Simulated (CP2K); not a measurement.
A user runs CP2K on KSbP2O8 (R-3, 12 atoms in the cell) and asks whether the run is sound. The aim is a self-consistent single point with DFT LDA (Pade form), GPW, DZVP-MOLOPT-SR-GTH basis, GTH-PADE potentials (GTH_POTENTIALS).

Cell that was meant: a = 9.0599 Å, b = 9.0599 Å, c = 9.0599 Å, α = 31.08°, β = 31.08°, γ = 31.08°.

Part of the input:

```
    &END CELL
    &COORD
      SCALED
      K       12.28948950     3.41705000     2.07458000
      Sb       0.00000000     0.00000000     0.00000000
      P        6.50922643     1.80986787     1.09881789
      P       18.06975257     5.02423213     3.05034211
      O        5.09200250     1.41581366     0.85957733
      O       19.48697650     5.41828634     3.28958267
      O        7.02201403     1.30899462     2.50397657
      O       17.55696497     5.52510538     1.64518343
      O        7.47266177     1.20471568     0.00616980
      O       17.10631723     5.62938432     4.14299020
      O        6.68987246     3.37658000     1.06600219
      O       17.88910654     3.45752000     3.08315781
    &END COORD
    &KIND K
      BASIS_SET DZVP-MOLOPT-SR-GTH
```

Output, abridged:

```
 GLOBAL| Method name                                                        CP2K
   [... lines left out ...]
                           72                72.000                        1.000

 Number of electrons:                                                         72
 Number of occupied orbitals:                                                 36
 Number of molecular orbitals:                                                48

 Number of orbital functions:                                                157
 Number of independent orbital functions:                                    157
 SCF WAVEFUNCTION OPTIMIZATION

  Step     Update method      Time    Convergence         Total energy    Change
     1 NoMix/Diag. 0.40E+00      -     2.80530572      -175.0154040070 -1.75E+02
     2 Broy./Diag. 0.40E+00      -     1.92329779      -164.2219484939  1.08E+01
     3 Broy./Diag. 0.40E+00      -     1.36141186      -175.1812220320 -1.10E+01
     4 Broy./Diag. 0.40E+00      -     0.75742421      -172.6282831011  2.55E+00
     5 Broy./Diag. 0.40E+00      -     0.85590509      -172.4637482619  1.65E-01
     6 Broy./Diag. 0.40E+00      -     0.52520252      -172.0514535932  4.12E-01
   [... 15 lines left out ...]
    22 Broy./Diag. 0.40E+00      -     0.00000422      -171.8345908367  2.95E-05
    23 Broy./Diag. 0.40E+00      -     0.00000292      -171.8346082652 -1.74E-05
    24 Broy./Diag. 0.40E+00      -     0.00000166      -171.8346108512 -2.59E-06
    25 Broy./Diag. 0.40E+00      -     0.00000055      -171.8346097743  1.08E-06
  *** SCF run converged in    25 steps ***

  Overlap energy of the core charge distribution:               0.01306996577856
  Self energy of the core charge distribution:               -429.97462547628646
  Core Hamiltonian energy:                                    122.34309545767030
  Hartree energy:                                             173.07916974326471
  Exchange-correlation energy:                                -37.29523116560311
  Smearing free energy correction:                             -0.00008829907608
  Fermi energy:                                                 0.13494391900074

  Total energy:                                              -171.83460977431170
  Total energy (extrapolated to sigma->0):                   -171.83456562477366

   [... lines left out ...]
 STRESS|                        x                   y                   z
 STRESS|      x        1.82110920783E+06   7.17614579682E+05   3.25921969633E+05
 STRESS|      y        7.17614579682E+05   1.01402007739E+06   2.97425980725E+05
 STRESS|      z        3.25921969633E+05   2.97425980725E+05   4.72851785767E+05
 STRESS| 1/3 Trace                                             1.10266035700E+06
```

Problem. Can these results be used? Check the input.

Solution. The run is not sound. The fault is fractional and Cartesian coordinates mixed up. The same three numbers mean different points as fractional and as Cartesian coordinates. To fix it, make label and numbers agree, by changing either. The run converged in 25 iterations without an error; against the sound input the free energy rises by 8.39 eV/atom, the pressure goes from -4.22 to 110.3 GPa, the largest force goes from 0.606 to 156.3 eV/Å and no clean gap remains on the mesh (levels overlap or are partly filled), against 2.70 eV before.

The sound input it was made from differs as follows (other fixes are possible):
```diff
-      K       12.28948950     3.41705000     2.07458000
+      K        0.50000000     0.50000000     0.50000000
-      P        6.50922643     1.80986787     1.09881789
-      P       18.06975257     5.02423213     3.05034211
-      O        5.09200250     1.41581366     0.85957733
-      O       19.48697650     5.41828634     3.28958267
-      O        7.02201403     1.30899462     2.50397657
-      O       17.55696497     5.52510538     1.64518343
-      O        7.47266177     1.20471568     0.00616980
-      O       17.10631723     5.62938432     4.14299020
-      O        6.68987246     3.37658000     1.06600219
-      O       17.88910654     3.45752000     3.08315781
+      P        0.26482900     0.26482900     0.26482900
+      P        0.73517100     0.73517100     0.73517100
+      O        0.20716900     0.20716900     0.20716900
+      O        0.79283100     0.79283100     0.79283100
+      O        0.25692000     0.00148700     0.60349000
+      O        0.74308000     0.99851300     0.39651000
+      O        0.60349000     0.25692000     0.00148700
+      O        0.39651000     0.74308000     0.99851300
+      O        0.00148700     0.60349000     0.25692000
+      O        0.99851300     0.39651000     0.74308000
```

With that input, the run converged in 13 iterations: free energy E − TS -4776.5594 eV; top of the valence band (on the code's own zero) 1.46 eV; gap on the k-point mesh 2.70 eV; pressure -4.22 GPa; largest force (vector length) 0.606 eV/Å (DFT LDA (Pade form), GPW, DZVP-MOLOPT-SR-GTH basis, GTH-PADE potentials (GTH_POTENTIALS)).

On the sound input: the starting cell comes from a database of computed structures (which also holds hypothetical and non-ambient phases and stackings), without a prior relaxation at this level. Spin-orbit coupling is off. Values carry the incompleteness of an atom-centred basis. With a pressure of about -4 GPa the cell is away from its equilibrium volume at this level.
